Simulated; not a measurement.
System: cubic perovskite RbZnF3. Method: HSE06 (PAW).

The input as run:

Input:
```yaml
crystal:
  lattice:
    - [4.15951566, 0.0, 0.0]
    - [0.0, 4.15951566, 0.0]
    - [0.0, 0.0, 4.15951566]
  atoms:
    - { symbol: Rb, position: [0.0, 0.0, 0.0] }
    - { symbol: Zn, position: [0.5, 0.5, 0.5] }
    - { symbol: F, position: [0.5, 0.0, 0.5] }
    - { symbol: F, position: [0.0, 0.5, 0.5] }
    - { symbol: F, position: [0.5, 0.5, 0.0] }
basis:
  ecutwfc: 460
  ecutrho_ratio: 4
  xc_grid: 2
kpoints:
  mp_grid: { grid: [6, 6, 6] }
hamiltonian:
  xc: hse06
  dispersion: none
  pseudopotentials: { kind: paw }
scf:
  occupations: { method: fermi_dirac, width: 0.01 }
  convergence: { dr2_threshold: 0.0000000005 }
output:
  forces: true
  stress: true
  eigenvalues: true
```

**Question.** How many irreducible k-points, plane waves at Γ does the program set up, and what pressure does the run end with?

**Answer.** 20 irreducible k-points, 1575 plane waves at Γ; P = -1.07 GPa, so the cell is stretched and would shrink at this level.

The run printed, among other lines:

```
WARN output.stress: scf.exx.energy_threshold = 1e-6 eV is looser than the 5e-8 eV advised for a stress under a hybrid functional (1e-8 eV for each atom of the …
Crystal: 5 atoms, lattice volume = 71.966 Å³
Basis set: ecut = 460 eV, 1575 PW (Γ), exchange–correlation on 60×60×60 points (8 copies of the dense FFT grid, shifted against one another)
Bands: 26, of which v1, the nominal top of the filled ones, is band 21 counted from 1 (20 counted from 0)
Symmetry: 48 space group operations
Space group: Pm-3m (ITA 221), of the structure as read, at distance tolerance 4.2e-5 Å
k-points: 20 of 216
SCF iter   1: F=—  HF=-9015.762845 eV  |F-HF|=—  |Δ(HF+E_count)|=         —  Δρ=1.56e-3  dr2=1.05e-3
SCF iter   2: F=-9015.762704 eV  HF=-9015.762742 eV  |F-HF|=3.77e-5  |Δ(HF+E_count)|=   1.03e-4  Δρ=5.72e-4  dr2=8.10e-5
Crystal: 5 atoms, lattice volume = 71.966 Å³
Initial density: handed on by an earlier stage of this run
  ...
Crystal: 5 atoms, lattice volume = 71.966 Å³
SCF iter   5: F=—  HF=-9017.906868 eV  |F-HF|=—  |Δ(HF+E_count)|=   4.23e-8  Δρ=4.16e-6  dr2=5.87e-9
SCF iter   6: F=-9017.906868 eV  HF=-9017.906868 eV  |F-HF|=4.00e-11  |Δ(HF+E_count)|=   1.94e-9  Δρ=5.09e-7  dr2=1.59e-10
SCF 3 converged in 6 iterations: F = -9017.906868 eV  dr2 = 1.59e-10
Free energy (F): -9017.906868 eV
Internal energy: -9017.906868 eV  (E = F + TS)
E sigma→0 (E₀):  -9017.906868 eV
Fermi energy:    5.298174 eV
--- Forces (eV/Å), atoms counted from 1 ---
  atom   1  Rb    -0.00000000     0.00000000    -0.00000000
  atom   2  Zn     0.00000000    -0.00000000    -0.00000000
  atom   3  F     -0.00000000    -0.00000000     0.00000000
  atom   4  F      0.00000000    -0.00000000     0.00000000
  atom   5  F      0.00000000    -0.00000000    -0.00000000
--- Stress (GPa, compression-positive) ---
       -1.070945      -0.000000       0.000000
       -0.000000      -1.070945       0.000000
        0.000000       0.000000      -1.070945
  P = ⅓ Tr σ = -1.0709 GPa (-10.709 kbar)
```

The cell is one volume of an energy–volume scan, off the minimum.

The PAW data were made under PBE.

Note: this is a single point on the ideal cubic structure, with no relaxation, so a distorted cell could lie lower.

The program is a quantum-chemistry and plane-wave code.
